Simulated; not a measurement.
Consider the following.

End structure of W on a Co site (middle of the slab) in a 3x3 cell of the 1x1 (0001) surface of hcp Co, ferromagnetic:

```
CELL_PARAMETERS angstrom
      7.47875     0.00000     0.00000
     -3.73938     6.47679     0.00000
      0.00000     0.00000    25.50000
ATOMIC_POSITIONS crystal
  Co 0.22222 0.11111 0.38286
  Co 0.22222 0.44444 0.38286
  Co 0.22222 0.77778 0.38286
  Co 0.55556 0.11111 0.38286
  Co 0.55556 0.44444 0.38286
  Co 0.55556 0.77778 0.38286
  Co 0.88889 0.11111 0.38286
  Co 0.88889 0.44444 0.38286
  Co 0.88889 0.77778 0.38286
  W  0.11111 0.22222 0.46108
  Co 0.11102 0.55998 0.46004
  Co 0.11102 0.88438 0.46004
  Co 0.44895 0.22231 0.46004
  Co 0.44895 0.55998 0.46004
  Co 0.44444 0.88889 0.45989
  Co 0.77336 0.22231 0.46004
  Co 0.77778 0.55556 0.45977
  Co 0.77336 0.88438 0.46004
  Co 0.22426 0.10907 0.54261
  Co 0.22426 0.44852 0.54261
  Co 0.22229 0.77781 0.54164
  Co 0.55552 0.11104 0.54164
  Co 0.55453 0.44393 0.54126
  Co 0.55552 0.77781 0.54164
  Co 0.88481 0.10907 0.54261
  Co 0.88940 0.44393 0.54126
  Co 0.88940 0.77880 0.54126
  Co 0.11111 0.22222 0.61830
  Co 0.11058 0.55585 0.61862
  Co 0.11058 0.88807 0.61862
  Co 0.44527 0.22275 0.61862
  Co 0.44527 0.55585 0.61862
  Co 0.44444 0.88889 0.61847
  Co 0.77748 0.22275 0.61862
  Co 0.77778 0.55556 0.61772
  Co 0.77748 0.88807 0.61862
```

Set-up: 36 atoms, 6.0 Å thick at the start (thin: gaps and levels are the slab's own); mesh 5x5x1; 0.1 eV smearing; dipole correction on; 9 atoms held, the rest relaxed; held to the start's symmetry, so lower structures may exist; spin-polarised, no spin-orbit, no U.

What is the computed change of the top face's work function against the clean slab (PBE run with an electronic-structure code)?

About zero (0.002 eV, too small to be told from none at this mesh and smearing)

Estimate the work function of the top face that PBE returns for this input.

4.97 eV

Predict the formation energy of the substitution from PBE, against the clean slab, with Co going to ferromagnetic hcp Co and W coming from bcc W.

0.63 eV

What is the computed change of the step from the bottom to the top vacuum level, against the clean slab (PBE)?

0.032 eV
